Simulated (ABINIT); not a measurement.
# A self-consistent single point of Ca (Fm-3m, 1 atom in the cell) with ABINIT

Method of the run: PBEsol, norm-conserving pseudopotentials (PseudoDojo nc-sr-04 PBEsol standard) (plane waves; ABINIT 10.0.3).

The input file:

```
# Ca, PseudoDojo nc-sr-04 PBEsol standard
pp_dirpath "./"
pseudos "Ca.upf"
acell 3.9574928065 3.9574928065 3.9574928065 Angstrom
rprim
        -0.0000000000    0.7071067812    0.7071067812
         0.7071067812   -0.0000000000    0.7071067812
         0.7071067812    0.7071067812   -0.0000000000
natom 1
ntypat 1
znucl 20
typat 1
xcart    0.0000000000    0.0000000000    0.0000000000
ecut 34 Ha
occopt 7
tsmear 0.1 eV
nband 10
kptopt 1
ngkpt 7 7 7
nshiftk 1
shiftk 0 0 0
nstep 60
toldfe 1.0e-09
prtwf 0
prtden 0
prtvol 1
enunit 2
```

Output (repeated stretches shortened):

```
 Symmetries : space group Fm -3 m (#225); Bravais cF (face-center cubic)

 -outvars: echo values of preprocessed input variables --------
            acell      7.4785775771E+00  7.4785775771E+00  7.4785775771E+00 Bohr
             ecut      3.40000000E+01 Hartree
           enunit           2
              ixc     -116133
         kptrlatt        7    0    0      0    7    0      0    0    7
          kptrlen      5.23500430E+01
            natom           1
            nband          10
            ngfft          40      40      40
             nkpt          20
            nstep          60
             nsym          48
           ntypat           1
           occopt           7
            rprim     -0.0000000000E+00  7.0710678120E-01  7.0710678120E-01
                       7.0710678120E-01 -0.0000000000E+00  7.0710678120E-01
                       7.0710678120E-01  7.0710678120E-01 -0.0000000000E+00
          spgroup         225
           toldfe      1.00000000E-09 Hartree
           tsmear      3.67493254E-03 Hartree
            typat      1
            znucl       20.00000

== DATASET  1 ==================================================================

 Real(R)+Recip(G) space primitive vectors, cartesian coordinates (Bohr,Bohr^-1):
 R(1)=  0.0000000  5.2881529  5.2881529  G(1)= -0.0945510  0.0945510  0.0945510
 R(2)=  5.2881529  0.0000000  5.2881529  G(2)=  0.0945510 -0.0945510  0.0945510
 R(3)=  5.2881529  5.2881529  0.0000000  G(3)=  0.0945510  0.0945510 -0.0945510
 Unit cell volume ucvol=  2.9576175E+02 bohr^3
 Angles (23,13,12)=  6.00000000E+01  6.00000000E+01  6.00000000E+01 degrees

 getcut: wavevector=  0.0000  0.0000  0.0000  ngfft=  40  40  40
         ecut(hartree)=     34.000   => boxcut(ratio)=   2.03768

12 -116133 2 -1 1746                          pspcod,pspxc,lmax,lloc,mmax
     nproj     2     2     2

   1.24604526E+02                                ecore*ucvol(ha*bohr**3)

_setup2: Arith. and geom. avg. npw (full set) are    2800.283    2800.272

--- !BeginCycle
solver: {iscf: 7, nstep: 60, nline: 4, wfoptalg: 0, }
tolerances: {toldfe: 1.00E-09, }
...

     iter   Etot(hartree)      deltaE(h)  residm     vres2
 ETOT  1  -38.631749658875    -3.863E+01 8.103E-02 1.134E+00
 ETOT  2  -38.642522975261    -1.077E-02 1.444E-02 6.973E-02
 ETOT  3  -38.642534855871    -1.188E-05 4.665E-03 1.248E-02
 ETOT  4  -38.642536212042    -1.356E-06 4.823E-03 4.469E-04
 ETOT  5  -38.642536242307    -3.026E-08 2.098E-03 1.618E-06
 ETOT  6  -38.642536242581    -2.744E-10 1.821E-03 2.824E-08
 ETOT  7  -38.642536242588    -6.274E-12 1.581E-03 1.526E-09

 At SCF step    7, etot is converged :
  for the second time, diff in etot=  6.274E-12 < toldfe=  1.000E-09

 Cartesian components of stress tensor (hartree/bohr^3)
  sigma(1 1)=  4.10431341E-05  sigma(3 2)=  0.00000000E+00
  sigma(2 2)=  4.10431341E-05  sigma(3 1)=  0.00000000E+00
  sigma(3 3)=  4.10431341E-05  sigma(2 1)=  0.00000000E+00

 ----iterations are completed or convergence reached----

 reduced coordinates (array xred) for    1 atoms
       0.000000000000      0.000000000000      0.000000000000
 cartesian forces (eV/Angstrom) at end:
    1     -0.00000000000000    -0.00000000000000    -0.00000000000000
 frms,max,avg= 0.0000000E+00 0.0000000E+00   0.000E+00  0.000E+00  0.000E+00 e/A
 length scales=  7.478577577150  7.478577577150  7.478577577150 bohr
              =  3.957492806500  3.957492806500  3.957492806500 angstroms
 Fermi (or HOMO) energy (hartree) =   0.13041   Average Vxc (hartree)=  -0.28455
 Eigenvalues (hartree) for nkpt=  20  k points:
 kpt#   1, nband= 10, wtk=  0.00292, kpt=  0.0000  0.0000  0.0000 (reduced coord)
  -1.41259   -0.71398   -0.71398   -0.71398   -0.01572    0.21313    0.21313    0.21313
   0.25081    0.25081
      occupation numbers for kpt#   1
   2.00000    2.00000    2.00000    2.00000    2.00000    0.00000    0.00000    0.00000
   0.00000    0.00000
 prteigrs : prtvol=0 or 1, do not print more k-points.

 Fermi (or HOMO) energy (eV) =   3.54862   Average Vxc (eV)=  -7.74287
 Eigenvalues (   eV  ) for nkpt=  20  k points:
 kpt#   1, nband= 10, wtk=  0.00292, kpt=  0.0000  0.0000  0.0000 (reduced coord)
 -38.43845  -19.42837  -19.42837  -19.42837   -0.42787    5.79960    5.79960    5.79960
   6.82495    6.82495
 prteigrs : prtvol=0 or 1, do not print more k-points.

--- !EnergyTerms
comment             : Components of total free energy in Hartree
kinetic             :  1.31311150711610E+01
hartree             :  1.00604820305568E+01
xc                  : -7.20091176013633E+00
Ewald energy        : -2.16751583433109E+01
psp_core            :  4.21300335748196E-01
local_psp           : -3.66048801721767E+01
non_local_psp       :  3.22569709431935E+00
internal            : -3.86423557438386E+01
'-kT*entropy'       : -1.80498748948057E-04
total_energy        : -3.86425362425876E+01
total_energy_eV     : -1.05151688702101E+03
band_energy         : -6.95734576477250E+00
...

-Cartesian components of stress tensor (GPa)         [Pressure= -1.2075E+00 GPa]
- sigma(1 1)=  1.20753049E+00  sigma(3 2)=  0.00000000E+00
- sigma(2 2)=  1.20753049E+00  sigma(3 1)=  0.00000000E+00
- sigma(3 3)=  1.20753049E+00  sigma(2 1)=  0.00000000E+00

 Calculation completed.
```

The run converged in 7 iterations.

The starting cell has typed, rounded lattice constants, without a prior relaxation at this level. Its lattice was rescaled by up to half a per cent.
